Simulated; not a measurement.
Base system: AlAs in the zinc blende structure (space group F-43m, No. 216; a = 5.6780 Å).

The other end (x = 1) is InAs in the zinc blende structure (space group F-43m, No. 216): 28.50 Å³/atom, gap 0.08 eV.

All numbers come from Kohn–Sham DFT with the r2SCAN functional, run with PAW and 500 eV plane waves, no spin-orbit coupling.

Base values:

| Property | Result |
|---|---|
| Band gap | 1.82 eV |

Modification: In replaces 50.0 % of the Al, ordered in a cell of 8 atoms (starting symmetry Cm) and fully relaxed.

Tabulated Pauling electronegativity and covalent radius: Al 1.61, 1.21 Å; In 1.78, 1.42 Å.

Starting cell:

```
CELL_PARAMETERS angstrom
      0.00000    -2.95073    -2.95073
     -2.95073    -2.95073     5.90145
     -5.90145     2.95073    -2.95073
ATOMIC_POSITIONS crystal
  As 0.31250 0.62500 0.43750
  As 0.81250 0.62500 0.93750
  As 0.06250 0.12500 0.68750
  As 0.56250 0.12500 0.18750
  In 0.00000 0.00000 0.00000
  Al 0.50000 0.00000 0.50000
  In 0.75000 0.50000 0.25000
  Al 0.25000 0.50000 0.75000
```

Q: How does this affect the mean first-shell distances and band gap?

A: The mean first-shell distances is Al–As 2.472 Å (end compound 2.459 Å), In–As 2.630 Å (end compound 2.645 Å); the band gap drops by 0.63 eV to 1.19 eV.

Each cell is one ordered arrangement of few atoms, which overstates ordering effects compared with a random alloy. Stability against distortions was not tested. The zero or small gap of InAs can change with the level of theory.
